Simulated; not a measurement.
Lattice parameter a (Å) along a series of related solids, from r²SCAN (plane waves, PAW).

| solid | r²SCAN |
|---|---|
| CsCl-type LaN (model structure) | 3.166 |
| HfN (model structure, from the CsCl type, Pm-3m, No. 221) | (withheld) |
| TaN (model structure, from the CsCl type, Pm-3m, No. 221) | 2.733 |

Q: Fill in the missing entries.

A: 
- HfN (model structure, from the CsCl type, Pm-3m, No. 221), r²SCAN: 2.804

The program's density-functional and Hartree–Fock values are scalar-relativistic unless marked +SOC, with PAW data made under PBE.

A model structure was made by putting elements into a prototype or built by hand; it is no filed structure, need not be a known phase, and can be a saddle point held by its symmetry.

The program is an electronic-structure code.
